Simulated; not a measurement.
The parent structure is SrO in the rock salt structure (space group Fm-3m, No. 225; a = 5.122 Å). Axes: x, y, z lie along the cube axes.

Calculations: PBEsol (PAW; 420 eV plane waves; scalar-relativistic without spin-orbit coupling).

For the base:

```
Property     Value
--------  --------
Pressure  0.01 GPa
Band gap   3.20 eV
```

Now apply this change: uniaxial strain ε_yy = −4.27 %, all other strain components held at zero; the atoms relax in the strained cell.

Q: Predict the new pressure and band gap.

A: The pressure (mean of the normal stresses, compression positive) rises by 5.00 GPa to 5.01 GPa; the band gap drops by 0.284 eV, from 3.20 eV to 2.91 eV.

No phonon test of stability was made.
